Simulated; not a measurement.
# Hop of S vacancy in BeS (F-43m), charge state +2

Defect: S vacancy in BeS (F-43m), charge state +2. These are PBE, PAW (plane waves to 420 eV) values and carry that method's errors.

64-site cell at the relaxed PBE lattice, a 2×2×2 k-point mesh shifted by half a step, smearing 0.01 eV, spin-restricted, no finite-size correction. Energies are static. The charge state is imposed; whether it is stable for some Fermi level was not computed. Forms of the defect that were not tried may lie lower.

```tsv
Route	Start site over the lowest site run (eV)	Hop (Å)	Forward barrier (eV)	Backward barrier (eV)	Neighbours of the moving atom at the start	Neighbours of the moving atom at the saddle	Saddle order
a nearby S atom hops onto the vacant site	0.00	3.47	2.29	2.29	Be at 2.02, 2 Be at 2.12, Be at 2.14 Å	Be at 1.95, 2 Be at 2.31 Å	first order
```

Paths come from climbing-image nudged elastic band runs.  

The whole set of runs took about 1.2 core-hours (a rough figure).
